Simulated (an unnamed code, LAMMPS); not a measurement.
Pair distribution: Amorphous Si, 512 atoms, melt quenched at 10 K/ps, density 0.99 of the crystal's

Cell 21.95 × 21.95 × 21.95 Å, Si512, 512 atoms. Prepared with Stillinger-Weber potential (Si.sw) in LAMMPS: melt at 3000 K, cooled from 1800 to 500 K at 10 K/ps at fixed volume, minimised. 

Level of theory: PBE, support functions at accuracy medium on the grid of 420 eV (PAW; the unnamed code).

Geometry partly relaxed: the largest remaining force component is 0.325 eV/Å.

(r (Å), g(r)): (1.850, 0.000); (1.950, 0.000); (2.050, 0.000); (2.150, 0.000); (2.250, 0.025); (2.350, 5.66); (2.450, 4.60); (2.550, 0.938); (2.650, 0.238); (2.750, 0.051); (2.850, 0.103); (2.950, 0.118); (3.050, 0.117); (3.150, 0.110); (3.250, 0.310); (3.350, 0.481); (3.450, 0.734); (3.550, 1.14); (3.650, 1.61); (3.750, 1.95); (3.850, 2.04); (3.950, 1.91); (4.050, 1.65); (4.150, 1.54); (4.250, 1.11); (4.350, 0.947); (4.450, 0.882); (4.550, 0.825); (4.650, 0.766); (4.750, 0.754); (4.850, 0.746); (4.950, 0.655); (5.050, 0.720); (5.150, 0.714); (5.250, 0.741); (5.350, 0.837); (5.450, 0.982); (5.550, 1.08); (5.650, 1.11); (5.750, 1.20); (5.850, 1.19); (5.950, 1.29); (6.050, 1.10); (6.150, 1.03); (6.250, 0.911); (6.350, 0.895); (6.450, 0.845); (6.550, 0.849); (6.650, 0.989); (6.750, 0.911); (6.850, 0.964); (6.950, 0.967)

Q: What do the first shell and the bonding look like?

A: 
* **coordination (neighbours within 2.833 Å)**: 2.5 % 3-fold, 85.7 % 4-fold, 10.9 % 5-fold, 0.6 % 6-fold, 0.2 % 7-fold
* **Si-Si bonds, mean ± spread**: 2.420 ± 0.077 Å
* **bond angles, mean ± spread**: 107.8° ± 15.5°
